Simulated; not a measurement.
The starting structures come from a database of crystals and need not be the phases stable at ambient conditions.

 Where the default PAW files enter, the runs use the earlier of the program's two default sets.

By LDA and PBEsol, the system below comes out a metal.

```xyz
7
Lattice="4.0546 0.0000 0.0000 0.0000 5.1959 0.0000 2.0273 -1.5833 5.8962" Properties=species:S:1:pos:R:3 pbc="T T T"
Ni     0.0000     0.0000     0.0000
Ni     2.0273     2.5480     3.3509
Ni     4.0546     1.0647     2.5453
Sn     2.0273     1.3992     0.8567
Sn     4.0546     2.2134     5.0395
Sn     2.0273    -0.0643     3.8665
Sn     4.0546     3.6770     2.0297
```

Space group of this cell: C2/m. The cell is taken as given; by PBEsol its mean pressure is -1.7 GPa.

The current runs along the normal of the first two printed vectors. All runs by the program, plane waves and PAW, without spin-orbit coupling; the base is PBEsol.

```json
[
 {"run": "base", "mean pressure (GPa)": "-1.7", "G/A, both spins (10¹⁵ S/m²)": "0.43"},
 {"run": "all lengths scaled by 0.98", "mean pressure (GPa)": "6.0", "G/A, both spins (10¹⁵ S/m²)": "0.43"},
 {"run": "all lengths scaled by 1.02", "mean pressure (GPa)": "-7.3", "G/A, both spins (10¹⁵ S/m²)": "0.41"},
 {"run": "lda in place of pbesol", "mean pressure (GPa)": "-5.2", "G/A, both spins (10¹⁵ S/m²)": "0.43"},
 {"run": "lengths across the current scaled by 0.98, ions clamped", "mean pressure (GPa)": "3.2", "G/A, both spins (10¹⁵ S/m²)": "0.43"},
 {"run": "lengths across the current scaled by 1.02, ions clamped", "mean pressure (GPa)": "-5.6", "G/A, both spins (10¹⁵ S/m²)": "[?]"},
 {"run": "lengths along the current scaled by 0.97, ions clamped", "mean pressure (GPa)": "1.8", "G/A, both spins (10¹⁵ S/m²)": "0.44"},
 {"run": "lengths along the current scaled by 1.03, ions clamped", "mean pressure (GPa)": "-4.6", "G/A, both spins (10¹⁵ S/m²)": "0.43"}
]
```

Task: What belongs in the gaps?

Result: 
- lengths across the current scaled by 1.02, ions clamped, G/A, both spins (10¹⁵ S/m²): 0.42
